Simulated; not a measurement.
## TiCl4 on alpha-Al2O3(0001), fully hydroxylated

Surface: alpha-Al2O3(0001), fully hydroxylated, (sqrt3 x sqrt3)R30 cell, 3 oxygen layers, lowest OH layer fixed; cell 8.3 x 8.3 Å at 120°; about 4 Å thick over the host's atoms, 18 atoms held. These are PBE-D3(BJ) (plane waves to 420 eV, PAW) values and carry that method's errors. k mesh 1 x 1 x 1. The slab states were run without spin polarisation. No Hubbard U. Slab thickness, cell and mesh are as stated and are not converged limits. Each barrier is the saddle point's height over the relaxed start (climbing-image NEB, finished by a saddle search where needed); no vibrational corrections are included. A partial Hessian shows a single imaginary mode at both tops in the table. The ends were relaxed from one prepared geometry each.

| step | adsorption (eV) | barrier (eV) | reaction energy (eV) | product desorption (eV) | outcome |
|---|---|---|---|---|---|
| the surface fragment of TiCl4 exchanges a second ligand with a neighbouring O-H group, starting from the surface left by an earlier step (TiCl4 exchanges a ligand with a surface O-H group and HCl forms), after HCl has left | - | - | 0.71 | 0.40 | the path holds the step and a further gradual relaxation: its top lies 0.92 eV over the relaxed start, the energy is near +0.16 eV before the rise and +0.74 eV after the fall, and the fully relaxed end lies at +0.71 eV (the top comes from a saddle search, the energies along the path from an unfinished band) |
| H2O attacks the fragment of TiCl4 (once exchanged) and HCl forms, starting from the surface left by an earlier step (TiCl4 exchanges a ligand with a surface O-H group and HCl forms), after HCl has left | -0.14 | - | 0.03 | 0.21 | the path holds the step and a further gradual relaxation: its top lies 0.52 eV over the relaxed start, where H2O is still closing in on Ti (Ti-O 2.53 Å) and its O-H bond is intact (0.98 Å), the energy is near +0.02 eV before the rise and +0.28 eV after the fall, and the fully relaxed end lies at +0.03 eV (the top comes from a saddle search, the energies along the path from an unfinished band) |

Negative energies mean that energy is released. Adsorption energies are against the free molecule and the surface state that the step starts from.

Tried once and not found as planned:
- NH3 attacks the fragment of TiCl4 (once exchanged) and HCl forms: the run ended elsewhere (formed: none; broken: Ti(a0)-Cl(a4)).
- H2O attacks the fragment of TiCl4 (twice exchanged) and HCl forms: the run ended elsewhere (formed: none; broken: O(7)-Al(14), Ti(a0)-Cl(a4)).
